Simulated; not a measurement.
Y on the 1x1 (100) surface of rock-salt ZrN (cut with top plane N + Zr), one in a 2x2 cell, energies for each (42.2 Å²). Energies are against an atom of hcp Y, without zero-point or thermal terms; each row is named by its start.

Host crystal: rock-salt ZrN, a metal or without a clear band gap (PBE).

Computed with PBE (plane waves to 420 eV, PAW).

Slab: 33 atoms, 7.0 Å thick at the start under the adsorbate (thin: gaps and levels are the slab's own); k 5x5x1, smearing 0.1 eV, dipole-corrected; 16 atoms held, the rest relaxed; each run with such symmetry as its start has; no spin, no spin-orbit, no U, no dispersion correction.

A negative adsorption energy means that the adsorbate is more stable on the surface than in its reference. Starts that drift may end in the same place. Heights count from the host atoms within 0.3 Å of the top one.

| starting site | E_ads (eV) | height (Å) | nearest host atom (Å) | bonded to | Δ work function (eV) | lateral drift (Å) |
|---|---|---|---|---|---|---|
| top N | 1.31 | 2.34 | N 2.24 | N + 4 Zr | 0.17 | 0.0 |
| top Zr | 3.09 | 3.06 | Zr 3.08 | Zr | 0.70 | 0.0 |
| hollow N-N-Zr-Zr | 2.04 | 2.23 | N 2.58 | 2 N + 2 Zr | 0.70 | 0.0 |
| bridge N-Zr (span 2.3 Å) | 1.31 | 2.33 | N 2.24 | N + 4 Zr | 0.17 | 1.1 |
